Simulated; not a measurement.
Take LiF in the rock salt structure (space group Fm-3m, No. 225; a = 4.0077 Å) as the base.

Now apply this change: a fraction x = 0.75 of the Li sites is given to Na, ordered in a cell of 8 atoms (starting symmetry Pm-3m) and fully relaxed.

The other end (x = 1) is NaF in the rock salt structure (space group Fm-3m, No. 225): 12.40 Å³/atom, gap 6.20 eV.

Levels (PAW): PBEsol (420 eV, spin-orbit coupling left out); HSE06 (420 eV, scalar-relativistic without spin-orbit coupling).

The geometry is relaxed with PBEsol.

| Item | Result |
|---|---|
| PBEsol band gap | 6.55 eV |

With HSE06 at the same geometry, the band gap goes up by 2.32 eV, from 6.55 eV to 8.87 eV.

Single points use the geometry relaxed with PBEsol. These are small ordered cells, not random alloys; other orderings at the same x differ. Whether these cells are dynamically stable was not tested.
